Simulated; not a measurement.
Start from MgO in the rock salt structure (space group Fm-3m, No. 225; a = 4.204 Å).

The other end (x = 1) is SrO in the rock salt structure (space group Fm-3m, No. 225): 17.17 Å³/atom, gap 3.80 eV.

The values are results of r2SCAN/PAW, spin-orbit coupling left out, not measurements.

Before the change:

The band gap is 5.68 eV.

Perturbation: Sr replaces 75.0 % of the Mg, ordered in a cell of 8 atoms (starting symmetry P4/mmm) and fully relaxed.

Tabulated Pauling electronegativity and covalent radius: Mg 1.31, 1.41 Å; Sr 0.95, 1.95 Å.

Starting cell:

```xyz
8
Lattice="0.0000 -2.4772 -2.4772 0.0000 -2.4772 2.4772 -9.9088 0.0000 0.0000" Properties=species:S:1:pos:R:3 pbc="T T T"
O      0.0000     0.0000     0.0000
O     -7.4316    -2.4772     0.0000
O     -4.9544     0.0000     0.0000
O     -2.4772    -2.4772     0.0000
Sr    -7.4316     0.0000     0.0000
Mg    -4.9544    -2.4772     0.0000
Sr    -2.4772    -2.4772     2.4772
Sr     0.0000    -2.4772     0.0000
```

Problem. How does this affect the mixing energy, band gap and deviation of the volume from the linear?

Solution. The mixing energy amounts to +189 meV/atom; the band gap falls by 2.027 eV to 3.66 eV; the deviation of the volume from the linear (Vegard-type) interpolation comes out as +2.7 %.

These are small ordered cells, not random alloys; other orderings at the same x differ. Whether these cells are dynamically stable was not tested.
